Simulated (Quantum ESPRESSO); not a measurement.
**Short convergence ladders for SrGaSi (P3m1, 3 atoms in the cell)**

```
CELL_PARAMETERS angstrom
      4.19212     0.00000     0.00000
     -2.09606     3.63048     0.00000
      0.00000     0.00000     4.75003
ATOMIC_POSITIONS crystal
  Sr 0.00000 0.00000 0.01053
  Ga 0.33333 0.66667 0.50000
  Si 0.66667 0.33333 0.50000
```

Base method: PBEsol, GBRV 1.5 ultrasoft (PBESOL) pseudopotentials (plane waves; Quantum ESPRESSO 7.5).

Base settings: ecutwfc = 50 Ry; ecutrho = 250 Ry; occupations = smearing; smearing = fd; degauss = 0.0073499 Ry; potentials = {Sr: sr_pbesol_v1.uspp.F.UPF, Ga: ga_pbesol_v1.4.uspp.F.UPF, Si: si_pbesol_v1.uspp.F.UPF}; K_POINTS = automatic 3 3 3 0 0 0; conv_thr = 1e-10 Ry.

The count of work is k-points × plane waves × bands × iterations; it is no time. 

**The cutoff for other potential files**

Level: DFT, PBEsol, plane waves, PSlibrary PAW (PBE) pseudopotentials.

In this ladder: pseudopotentials = {Sr: Sr.pbe-spn-kjpaw_psl.1.0.0.UPF, Ga: Ga.pbe-dn-kjpaw_psl.1.0.0.UPF, Si: Si.pbe-n-kjpaw_psl.1.0.0.UPF}; input_dft = pbesol. Moved along: ecutrho.

The second cell is the first with its lattice scaled by 0.98.

The mesh stays at the base's, so the ladder's end is converged at best in this setting alone.

Only quantities that move along the ladder and can be compared are tabulated.

| ecutwfc | free energy less the last step's (meV/atom) | energy of the compressed cell less the first (meV/atom) | pressure (GPa) | count of work / last |
|---|---|---|---|---|
| 32 Ry | 123.39 | 11.55 | -2.05 | 0.055 |
| 38 Ry | 68.16 | 3.57 | -2.82 | 0.100 |
| 49 Ry | 10.84 | -0.55 | -1.99 | 0.17 |
| 60 Ry | 6.20 | -0.77 | -1.93 | 0.25 |
| 70 Ry | 2.54 | -0.96 | -1.90 | 0.44 |
| 84 Ry | 1.55 | -1.02 | -1.86 | 0.33 |
| 105 Ry | 0.36 | -1.07 | -1.85 | 0.49 |
| 140 Ry | 0.00 | -1.09 | -1.85 | 1.0 |

Coarsest ecutwfc that holds the energy of the compressed cell less the first within 1 meV/atom of the last step, with all finer ones: 49 Ry, at 0.17 of the last step's count of work; the step before is off by 4.7 meV/atom.

Coarsest ecutwfc that holds the pressure within 0.1 GPa of the last step, with all finer ones: 60 Ry, at 0.25 of the last step's count of work; the step before is off by 0.14 GPa.

Coarsest ecutwfc that holds the free energy within 2 meV/atom of the last step, with all finer ones: 84 Ry, at 0.33 of the last step's count of work; the step before is off by 2.5 meV/atom.

The energy difference between the two cells stays within 1 meV/atom of the last step's from 49 Ry on, the total only from 105 Ry on: much of the error is common to both cells and cancels.

**The relaxed cell against the cutoff**

On SrGaSi (P-6m2, 3 atoms in the cell): atoms on their sites.

In this ladder: calculation = vc-relax; tprnfor = default; tstress = default. Moved along: ecutrho.

The mesh stays at the base's, so the ladder's end is converged at best in this setting alone.

Only quantities that move along the ladder and can be compared are tabulated.

```tsv
ecutwfc	relaxed volume (Å³/atom)	relaxation steps
25 Ry	20.786	6
30 Ry	22.672	8
35 Ry	22.979	8
42 Ry	22.903	9
50 Ry	22.990	8
60 Ry	22.988	8
75 Ry	22.965	8
100 Ry	22.997	8
```

Coarsest ecutwfc that holds the relaxed volume within 0.115 Å³/atom of the last step, with all finer ones: 35 Ry; the step before is off by 0.33 Å³/atom.

At the lowest cutoff the cell relaxes to a volume 9.6 % smaller than at the highest.

On the base run: the starting cell comes from a database of computed structures (which also holds hypothetical and non-ambient phases and stackings), without a prior relaxation at this level. Its lattice was rescaled by up to half a per cent. One atom was moved a little off its site on purpose. Without a gap this mesh is coarse (it stands for a supercell whose shortest vector is 13 Å).
